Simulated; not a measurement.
Surface dipole of S on the unreconstructed (111) surface of fcc Ir against coverage, at the site 'hollow Ir-Ir-Ir over Ir at depth 4.4 Å', the lowest in the largest cell among the sites where it stayed whole and in place in three cells or more (slabs this thin don't tell apart sites within some 0.05 eV). Each cell holds one S; the change of the work function counts from the clean slab in the same cell, the adsorption energy from ⅛ S8(g) (no zero-point or thermal terms).

These are PBE (plane waves to 420 eV, PAW) values and carry that method's errors.

Slabs of 4 planes (6.6 Å), the lower half held, dipole-corrected, Fermi-Dirac smearing 0.1 eV, no spin-orbit coupling.

```tsv
area an adsorbate A (Å²)	k-mesh	Δφ (eV)	E_ads (eV)	height (Å)	moment of the cell (μB)
26.0	6x6	-0.42	-2.11	1.67	no spin
13.0	6x12	-0.83	-1.43	1.69	no spin
6.5	12x12	-1.20	-0.06	1.84	no spin
```

Q: Work out the dipole that each adsorbate adds along the outward normal, from the Helmholtz relation, and say how it changes with coverage.

A: A sheet of dipoles p at n = 1/A per area shifts the vacuum level, Δφ = −e n p/ε₀, so p = −ε₀ A Δφ/e with ε₀ = 0.005526 e/(V·Å) and 1 e·Å = 4.803 D. A = 26.0 Å²: p = 0.060 e·Å = 0.29 D. A = 13.0 Å²: p = 0.060 e·Å = 0.29 D. A = 6.5 Å²: p = 0.043 e·Å = 0.21 D. The dipole points out of the surface at the lowest coverage (positive end outward, lowering the work function) and keeps 71 % of that size in the densest layer.

Topping's model of dipoles that weaken each other is not fitted: it wants three cells n × n with a clear dipole that keeps its sign and shrinks with coverage.

Binding. From the thinnest to the densest layer E_ads moves by 2.05 eV: binding is weaker in the densest layer. The slabs are thin and the meshes differ from cell to cell, which leaves some hundredths of an eV open. The clean host was not checked against rearrangement.
